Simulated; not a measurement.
Functionals compared on OH on the 1x1 (0001) surface of hcp Ru, one in a 2x2 cell, started at the site 'bridge Ru-Ru (span 2.7 Å)', in the program (plane waves, PAW). The structure was relaxed with PBE; the other rows are single points on it, each with its references at the same level. Cutoff 420 eV (500 eV for r2SCAN).

Set-up: 18 atoms, 6.3 Å thick at the start under the adsorbate (thin: gaps and levels are the slab's own); mesh 6x6x1; 0.1 eV smearing; dipole correction on; 8 atoms held, the rest relaxed; no symmetry held; no spin, no spin-orbit, no U, no dispersion correction. At the end it is bonded to 2 Ru. In PBE it is, or lies within 0.03 eV of, the lowest of the starts that converged. These notes are the PBE run's. Adsorption energies are against H2O(g) − ½ H2(g). A negative adsorption energy means that the adsorbate is more stable on the surface than in its reference.

| functional | adsorption energy (eV) | work function of the top face (eV) | change of the work function (eV) | rough cost of the single point |
|---|---|---|---|---|
| PBE | -0.09 | 4.30 | -0.70 | – |
| RPBE | 0.11 | 4.16 | -0.66 | very roughly 100 core-seconds |
| r2SCAN | ? | ? | ? | around 4 core-minutes (rough) |

Fill in the missing entries.


- r2SCAN, adsorption energy (eV): -0.30
- r2SCAN, work function of the top face (eV): 4.33
- r2SCAN, change of the work function (eV): -0.67

The program is a first-principles code.
